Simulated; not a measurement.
Density of states of BaFe₂Al₉ (P6/mmm) near the Fermi level, PBEsol, rigid bands run with an electronic-structure code.

```
E − E_F (eV) | states/eV/cell
    -1.95 | ###################### 10.4
    -1.85 | ##################### 10.3
    -1.75 | ############################## 14.2
    -1.65 | ########################### 12.8
    -1.55 | ######################### 12.1
    -1.45 | ###################### 10.6
    -1.35 | ############################## 14.4
    -1.25 | ########################### 13.1
    -1.15 | #################### 9.53
    -1.05 | ################ 7.56
    -0.95 | ############### 7.43
    -0.85 | ############### 7.38
    -0.75 | ############ 5.66
    -0.65 | ############## 6.79
    -0.55 | ##################### 9.96
    -0.45 | #################### 9.76
    -0.35 | ############################ 13.5
    -0.25 | ########################## 12.3
    -0.15 | ################# 8.13
    -0.05 | ################ 7.89
     0.05 | ############## 6.69
     0.15 | ########## 4.87
     0.25 | ####### 3.39
     0.35 | ###### 2.66
     0.45 | ##### 2.20
     0.55 | #### 1.85
     0.65 | ### 1.58
     0.75 | ### 1.36
     0.85 | ## 1.20
     0.95 | ### 1.25
     1.05 | ###### 2.69
     1.15 | ############# 6.04
     1.25 | ############## 6.86
     1.35 | ############### 7.06
     1.45 | ############## 6.49
     1.55 | ############ 5.67
     1.65 | ############# 6.15
     1.75 | ############## 6.77
     1.85 | ################# 8.08
     1.95 | ################ 7.57
```

**Question.** How far does the Fermi level move in a rigid band for 0.1 electron a cell added or removed?

**Answer.** 14 meV and -13 meV.

A metal at this level (no band gap); rigid bands, thermally averaged at 300 K, both spins. Spin-orbit coupling is left out. Geometry: cell and atoms relaxed with PBEsol.

Computed structure with no diffraction record at hand here (it may be known, metastable or hypothetical): BaFe2Al9 (P6/mmm). Treated as nonmagnetic (a ferromagnetic start lost its moment, other orders weren't tried): BaFe2Al9 (P6/mmm).
